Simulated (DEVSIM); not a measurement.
System: Al/ZrO2/p-Ge capacitor, at 300 K.

| layer (left to right) | material | thickness (nm) | Na (cm⁻³) |
|---|---|---|---|
| 1 | ZrO2 | 3.80 | - |
| 2 | Ge | 1000 | 3.3e17 |

Metal gate on the left, work function 4.1 eV. Fixed charge at the semiconductor interface 3.7e11 cm⁻² (in units of +e); no interface traps.

The device is made up for the run: typed textbook-type constants, with dimensions and the other settings drawn at random. Values at 300 K.

```csv
parameter,ZrO2,Ge
gap (eV),5.7,0.664
affinity (eV),2.6,4
permittivity,25,16
Nc (cm⁻³),-,1.04e19
Nv (cm⁻³),-,6e18
```

Model (solved in DEVSIM): 1D Poisson equation in equilibrium, Boltzmann statistics, complete ionisation; no quantum confinement or tunnelling. Metal contacts follow the ideal Schottky-Mott rule: no Fermi-level pinning, no interface dipoles.

The ZrO2 thickness was swept, all else fixed.

| ZrO2 thickness (μm) | minimum of the low-frequency capacitance (μF/cm²) | capacitance of the dielectric stack (μF/cm²) | threshold voltage (band bending 2φF) (V) |
|---|---|---|---|
| 0.0015 | 0.316 | 14.8 | 0.03 |
| 0.0021 | 0.313 | 10.5 | 0.03 |
| 0.0027 | 0.310 | 8.20 | 0.04 |
| 0.0032 | 0.307 | 6.92 | 0.04 |
| 0.0038 | 0.305 | 5.83 | 0.05 |
| 0.0046 | 0.302 | 4.81 | 0.06 |

From the first row to the last the minimum of the low-frequency capacitance goes from 0.316 to 0.302. From the first row to the last the capacitance of the dielectric stack goes from 14.8 to 4.81.
